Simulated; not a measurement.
Start from Mo in the bcc (W type) structure (space group Im-3m, No. 229; a = 3.1611 Å; relaxed with 0.1 eV smearing). Axes: x, y, z lie along the cube axes.

Computed with Kohn–Sham DFT with the PBE functional, run with PAW and 420 eV plane waves, no spin-orbit coupling.

Strains are applied to the cell and any free atomic positions relax.

One change was made to it. Results:

The pressure (mean of the normal stresses, compression positive) goes from zero to -4.9 GPa; the energy grows by 8.7 meV/atom; the shortest interatomic distance increases by 0.018 Å, from 2.738 Å to 2.756 Å.

### Question
What was done to the base?
A) uniaxial strain ε_zz = −1.00 %
B) uniaxial strain ε_zz = +2.00 %
C) uniaxial strain ε_zz = +1.00 %

### Answer
B, uniaxial strain ε_zz = +2.00 %. For comparison, the energy relative to the base in the other runs: uniaxial strain ε_zz = +1.00 % gives +2.2 meV/atom; uniaxial strain ε_zz = −1.00 % gives +2.3 meV/atom.

Whether these cells are dynamically stable was not tested. All final runs are without spin polarisation.
